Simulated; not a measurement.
Consider GaAs in the wurtzite structure (space group P6_3mc, No. 186; a = 3.988 Å, c = 6.576 Å). Axes: x lies along a and z along c of the hexagonal cell.

Modification: strain tensor (xx, yy, zz, yz, xz, xy) = (+2.54, +0.36, −1.09, +0.41, −1.30, +0.07) %, atoms relaxed at fixed cell.

Levels (PAW): PBEsol (420 eV, scalar-relativistic without spin-orbit coupling); r2SCAN (500 eV, spin-orbit coupling left out); HSE06 (420 eV, without spin-orbit coupling); PBEsol+SOC (420 eV, noncollinear with spin-orbit coupling).

At the geometry relaxed with PBEsol, these levels gave the following band gaps, in shuffled order: (a) 0.72 eV, (b) 1.06 eV, (c) 0.28 eV, (d) 0.20 eV.

Task: Match each gap to its level.

Result: (a) r2SCAN; (b) HSE06; (c) PBEsol; (d) PBEsol+SOC.

The other levels were not relaxed again; they use the same geometry. HSE06 was sampled on its mesh, a few special points and the semilocal edge points, so its gap is an upper bound. The spin-orbit shifts are approximate. Wurtzite GaAs is metastable; the stable structure at ambient pressure is zinc blende. Whether a small gap is open or closed can change with the level of theory.
